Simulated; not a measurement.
# W, point defects

Take an 8-atom supercell of W in the bcc (W type) structure (space group Im-3m, No. 229) at its relaxed geometry as the base.

```
CELL_PARAMETERS angstrom
     -3.18365     3.18365     3.18365
      3.18365    -3.18365     3.18365
      3.18365     3.18365    -3.18365
ATOMIC_POSITIONS crystal
  W  0.00000 0.00000 0.00000
  W  0.00000 0.00000 0.50000
  W  0.00000 0.50000 0.00000
  W  0.00000 0.50000 0.50000
  W  0.50000 0.00000 0.00000
  W  0.50000 0.00000 0.50000
  W  0.50000 0.50000 0.00000
  W  0.50000 0.50000 0.50000
```

One neutral defect a cell, atoms relaxed at fixed cell.

Level of theory: Kohn–Sham DFT with the PBE functional, run with PAW and 420 eV plane waves, scalar-relativistic without spin-orbit coupling, earlier PAW set.

Before the change:

The pressure is -0.2 GPa.

Q: The aim is a pressure between 74.8 GPa and 81.8 GPa. Which of these changes reaches it?
A. W interstitial (started 1.68 Å from the nearest host atom)
B. Li interstitial (started 1.59 Å from the nearest host atom)
C. Ir on a W site
D. I on a W site

A: A, W interstitial (started 1.68 Å from the nearest host atom). It gives 77.3 GPa; Ir on a W site gives -2.0 GPa; I on a W site gives 11.3 GPa; Li interstitial (started 1.59 Å from the nearest host atom) gives 24.9 GPa. Changes not listed may reach it too

In so small a cell the defect repeats every few ångströms: this is an ordered compound, not a dilute defect. The final runs are not spin-polarised.
